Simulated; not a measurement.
A periodic model of liquid or glassy (it is in mid-quench) Ga$_{30}$O$_{45}$: The frame is taken from the quench, at a set temperature of 1740 K (mean kinetic temperature of the ramp that ends there 1664 K), run with the CHGNet potential and a short-range wall. O atoms were pushed apart under 1.9 Å during the dynamics, to hinder bonds among them. The volume is set by the preparation, not predicted. It is a model cell: composition and starting density were chosen by hand, and all elements were melted together. The stretch lasted under a few ps.

```xyz
75
Lattice="9.8678 0.0000 0.0000 0.0000 9.8678 0.0000 0.0000 0.0000 9.8678" Properties=species:S:1:pos:R:3 pbc="T T T"
Ga     8.9697     3.5372     5.5605
Ga     6.2991     7.7721     4.4065
Ga     1.7342     8.7789     4.5839
Ga     4.1163     5.5987     7.8233
Ga     8.8534     2.6153     2.0940
Ga     7.9395     6.0659     7.3209
Ga     2.2853     1.4644     3.2137
Ga     8.7260     9.0844     2.5528
Ga     8.6433     9.2458     6.1156
Ga     7.1105     0.7896     7.9321
Ga     1.2901     1.6653     0.2851
Ga     6.2567     7.0855     0.6217
Ga     1.5462     6.0955     6.1869
Ga     8.9887     7.9804     9.4557
Ga     9.1158     3.3373     8.2792
Ga     1.6161     4.2222     2.4770
Ga     4.3733     8.8690     7.1290
Ga     6.2556     3.6889     6.0774
Ga     3.8993     6.8671     2.2568
Ga     6.9324     1.0534     3.9781
Ga     1.6071     1.5519     6.9630
Ga     4.5461     0.2167     0.1744
Ga     4.4042     1.5090     5.4092
Ga     6.1560     3.6182     0.0227
Ga     9.2807     6.2226     3.7041
Ga     0.9432     5.5746     0.2580
Ga     1.4535     8.8158     1.1468
Ga     3.4004     3.1131     0.0488
Ga     3.1446     4.2165     4.9837
Ga     6.3769     4.9316     3.2196
O      0.6323     9.8655     5.6704
O      7.8820     0.9941     2.3511
O      8.8169     7.2387     6.0383
O      2.6390     9.2735     3.0664
O      0.1764     5.1094     5.3242
O      2.5701     4.6563     6.8213
O      7.5058     6.9913     8.9542
O      4.9997     4.2769     4.6622
O      2.6946     0.2884     0.1752
O      2.7197     5.0139     3.5247
O      0.1364     2.5740     6.7962
O      3.7805     7.3219     8.0720
O      5.5947     5.8217     1.7146
O      7.7728     8.1509     1.0850
O      2.2594     7.3910     1.7464
O      2.1214     2.2637     8.5214
O      0.2049     5.1493     2.2649
O      5.4980     2.0818     6.6937
O      9.7430     9.6261     1.0414
O      1.9765     7.7461     5.9564
O      4.6142     8.2040     1.1371
O      8.6735     9.7253     8.0716
O      2.4310     4.7236     0.6615
O      9.5839     5.2004     8.7095
O      5.2388     0.0663     8.4423
O      4.7196     4.2721     8.9209
O      5.7391     5.7721     6.7115
O      2.7165     2.7029     2.0918
O      0.7994     7.5397     9.3894
O      0.5237     2.7171     3.1893
O      7.6465     3.5093     4.5280
O      7.1563     6.3207     3.7998
O      3.0891     0.4527     6.6647
O      7.8592     0.9899     5.9124
O      9.7430     2.8198     0.3262
O      7.3992     2.5423     8.7206
O      7.5282     8.9281     3.8397
O      5.1808     1.3899     3.7833
O      0.1608     8.0164     3.4882
O      4.7939     2.0790     0.6500
O      2.9788     2.3289     4.7542
O      4.6944     7.2074     4.0589
O      5.9448     8.8551     5.9748
O      7.9172     4.2178     6.9687
O      7.3488     3.9108     1.5683
```

The numbers are results of PBE, scalar-relativistic without spin-orbit coupling (plane waves to 420 eV, PAW), not measurements. Sampling: the zone centre alone; Fermi-Dirac width 0.1 eV; no spin polarisation.

Problem. What static pressure (without the ions' kinetic part) does the frame have on this sampling and cutoff?

Solution. 0.86 GPa

Problem. Give the DFT forces beside those of the CHGNet potential, and the mean absolute difference of the components.

Solution. 
```
atom     Fx     Fy     Fz  Fx CHGNet  Fy CHGNet  Fz CHGNet
----  -----  -----  -----  ---------  ---------  ---------
Ga1    4.44  -0.20   0.60       4.11      -0.16       0.54
Ga2   -1.46   1.44   2.50      -1.45       1.06       2.23
Ga3   -1.76   0.61  -0.83      -1.90       0.46      -0.69
Ga4    1.84   0.91  -2.05       1.73       0.75      -1.76
Ga5   -1.20   0.44  -0.91      -0.75       0.23      -0.74
Ga6   -1.12   1.72  -0.26      -1.12       1.27      -0.07
Ga7   -0.35  -2.46   1.65      -0.38      -1.99       1.28
Ga8   -0.23  -0.27  -2.10      -0.08      -0.14      -1.86
Ga9    2.13  -1.76   0.12       2.00      -1.45       0.23
Ga10  -1.87   1.17  -1.09      -1.74       1.15      -0.81
Ga11   0.14  -1.36  -0.45       0.55      -0.98      -0.39
Ga12   0.84   2.85  -0.32       0.57       2.67      -0.11
Ga13  -1.55  -0.53   0.16      -1.37      -0.44       0.20
Ga14  -2.66   2.44   0.04      -2.36       2.51      -0.14
Ga15  -0.20   0.83   2.42      -0.29       0.55       2.16
Ga16   1.49  -3.16  -0.42       1.52      -3.19      -0.51
Ga17   0.30  -1.22  -0.43       0.30      -0.96      -0.26
Ga18  -1.60   1.51  -0.28      -1.23       1.66      -0.23
Ga19   0.92   0.80   2.20       0.71       0.79       2.43
Ga20   0.52  -0.99   1.21       0.57      -1.15       1.02
Ga21   0.49  -3.01  -2.44       0.32      -2.90      -1.78
Ga22  -0.74  -0.89   2.52      -0.83      -0.76       2.27
Ga23   0.70  -2.14   1.15       0.44      -2.06       1.09
Ga24   1.58  -2.32   1.13       1.46      -2.08       0.73
Ga25   0.18   0.79   0.98       0.14       0.60       0.92
Ga26  -2.28   2.77  -1.37      -1.84       2.32      -1.19
Ga27   2.81  -0.94  -0.93       2.67      -0.66      -0.85
Ga28  -0.11   1.19  -0.38      -0.51       0.92      -0.22
Ga29   2.16  -0.99   1.13       1.61      -1.09       1.00
Ga30  -2.13  -4.03  -1.03      -1.85      -3.40      -0.80
O31   -0.51   1.28   0.00      -0.39       1.48       0.06
O32    0.73   1.88   0.59       0.66       2.11       0.70
O33   -1.02   0.65   1.20      -0.98       0.63       1.09
O34   -1.09   4.19   0.85      -0.93       4.34       0.83
O35    0.13   0.38  -1.56       0.40       0.46      -1.30
O36    1.08   0.84  -0.68       0.93       1.18      -1.01
O37   -1.31  -1.62  -1.71      -1.05      -1.47      -1.87
O38    1.75  -0.49  -0.31       1.97      -0.49      -0.43
O39   -2.71  -0.49   1.35      -2.39      -0.76       1.42
O40    0.81   3.10   0.27       0.90       3.08       0.66
O41   -0.74   0.89   0.11      -0.93       1.11       0.05
O42   -0.20   1.03   0.15      -0.14       1.08      -0.12
O43   -1.96  -1.17  -0.22      -1.60      -0.99      -0.35
O44    0.32  -0.10   1.21      -0.20      -0.40       1.24
O45   -0.47  -3.24  -0.07      -0.60      -3.35      -0.57
O46    0.47   1.58   2.73       0.65       1.68       2.61
O47   -4.08   3.19  -1.39      -3.94       3.38      -1.45
O48    1.05   1.71   0.64       1.16       1.53       0.41
O49    1.35   1.71  -0.37       1.13       1.43      -0.34
O50    1.20  -1.51   1.11       1.25      -1.80       1.05
O51    2.87   1.34  -2.19       3.07       1.03      -2.07
O52    0.15  -1.76   0.78      -0.28      -1.83       0.54
O53    1.00  -1.02  -0.42       0.60      -0.85      -0.62
O54    0.33  -1.29  -0.20       0.29      -1.20      -0.12
O55    2.49  -0.04  -0.84       2.61      -0.14      -1.10
O56   -0.40  -0.91   1.23      -0.27      -0.96       1.20
O57    0.89  -1.68   0.81       1.08      -1.76       0.87
O58    0.57   0.37  -3.86       0.56      -0.07      -3.60
O59    1.61  -1.25   1.07       1.60      -1.21       1.15
O60   -0.84  -1.13   0.52      -1.12      -1.13       0.51
O61   -3.59  -0.58  -3.08      -3.50      -0.47      -2.48
O62    5.57   0.29   0.59       5.20      -0.01       0.46
O63    1.82  -0.49  -1.19       1.63      -0.45      -1.16
O64   -1.48   1.19  -1.23      -1.62       1.16      -1.43
O65    0.32  -0.65   0.30      -0.06      -0.50       0.18
O66   -0.52  -0.29   0.93      -0.57      -0.33       0.94
O67   -0.76   1.83   1.80      -0.61       1.92       1.67
O68    0.75  -0.67  -0.20       1.07      -0.71       0.06
O69   -0.41  -1.06  -0.14      -0.36      -1.01      -0.01
O70    1.46   0.35  -0.80       1.51       0.33      -0.99
O71   -3.09   1.22   0.55      -2.84       1.11       0.50
O72   -2.99  -0.79  -2.13      -2.96      -0.72      -2.24
O73   -1.14  -0.11   0.61      -1.03      -0.04       0.84
O74   -0.14   0.50   0.18      -0.24       0.64       0.10
O75   -0.52  -0.40   0.51      -0.63      -0.53       0.46
```
(forces in eV/Å)
Mean absolute difference 0.172 eV/Å against an r.m.s. DFT component of 1.54 eV/Å.
